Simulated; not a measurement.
Worked example: relaxation of cell and atoms of WSi2 (P1, 3 atoms in the cell).

Level of theory: PBE (plane waves, PAW).

```
CELL_PARAMETERS angstrom
     -1.60500     1.60500     3.91500
      1.60500    -1.60500     3.91500
      1.60500     1.60500    -3.91500
ATOMIC_POSITIONS crystal
  Si 0.66697 0.68321 0.02534
  Si 0.36399 0.30300 0.97961
  W  0.96903 0.01378 0.99505
```

Reference input (self-consistent single point, DFT, PBE, plane waves, default PAW files): basis.ecutwfc = 420 eV; kpoints.mp_grid.grid = 7 7 9; hamiltonian.xc = pbe; hamiltonian.pseudopotentials = {kind: paw} (the program's default PAW files); scf.occupations.method = gaussian; scf.occupations.width = 0.136 eV. This run's input differs from it in these lines:

```diff
@@ -19,2 +19,4 @@
   occupations: { method: gaussian, width: 0.136 }
+relax:
+  cell: {}
 output:
```

Log, with long lists cut:

```
   [... SCF lines of the steps left out ...]
relax step   1: F+E_penalty+E_count = -11657.05716639 eV  Δ(F+E_penalty+E_count) = +0.000e0 eV  max|allowed force component| = 2.100e0 eV/Å  Δτ_max = 0.0000 Å  P = +9.504 GPa  Ω = 40.341 Å³  (6 SCF iters, dr2 threshold 1.00e-7 eV, accepted)
relax step   2: F+E_penalty+E_count = -11657.42069104 eV  Δ(F+E_penalty+E_count) = -3.635e-1 eV  max|allowed force component| = 6.244e-1 eV/Å  Δτ_max = 0.1110 Å  P = +1.640 GPa  Ω = 40.850 Å³  energy of the carried Pulay correction = -1.585e-4 eV  [...]
   [... lines left out ...]
relax step   5: F+E_penalty+E_count = -11657.45981458 eV  Δ(F+E_penalty+E_count) = -1.485e-4 eV  max|allowed force component| = 3.005e-4 eV/Å  Δτ_max = 0.0003 Å  P = -0.008 GPa  Ω = 41.026 Å³  energy of the carried Pulay correction = -2.131e-4 eV  [...]
relax step   6: F+E_penalty+E_count = -11657.46004392 eV  Δ(F+E_penalty+E_count) = -2.293e-4 eV  max|allowed force component| = 2.465e-4 eV/Å  Δτ_max = 0.0000 Å  P = -0.004 GPa  Ω = 41.026 Å³  stress off target by 2.04e-2 GPa  SCF on the basis [...]
basis re-selected at this cell: Δ(F+E_penalty+E_count) = -2.293e-4 eV, ΔP = +0.004 GPa vs the last step
Stability not checked: this state was not tested for a lower state beside it, because too few of the mixer's solves of this state at the end of the SCF gave a …
Free energy (F): -11657.460044 eV
Internal energy: -11657.456878 eV  (E = F + TS)
E sigma→0 (E₀):  -11657.458461 eV
Entropy (-TS):   -0.003166 eV (-1.055 meV/atom)
Fermi energy:    16.435652 eV
--- Forces (eV/Å), atoms counted from 1 ---
  atom   1  Si     0.00001421    -0.00002913     0.00018561
   [... lines left out ...]
  cell:  # Å, volume = 41.0262 Å³
   [... lines left out ...]
    - [1.6151794936796016, -1.6149699497692247, 3.9330605494778266]
    - [1.614543276231438, 1.6147182860160652, -3.932902897196733]
  atoms:
    - { symbol: Si, position: [0.6653501391521773, 0.6653466766517178, -5.910412196598363e-6] }
    - { symbol: Si, position: [0.33464910295847716, 0.3346540036062151, 5.753161403005006e-6] }
    - { symbol: W, position: [-2.421106544790152e-7, 3.197420670171302e-7, 1.1572507935801943e-6] }
```

The run converged. 

Summary of the result:
- Free energy E − TS (on the zero of these files) = -11657.4600 eV
- Fermi level (on the code's own zero) = 16.44 eV
- Pressure = 0.00 GPa
- Final cell = a = 4.5480 Å, b = 4.5482 Å, c = 4.5477 Å, α = β = 138.40°, γ = 60.29°
- Final volume per atom = 13.68 Å³
- Relaxation steps = 6

The starting cell has typed, rounded lattice constants, without a prior relaxation at this level. Its atoms were displaced at random from the sites of space group no. 139. Spin polarisation is off. The program's pressure includes its estimate of the finite-basis (Pulay) stress.

Cost on one core of a shared machine: roughly 2 min.

Keys are those of the program.
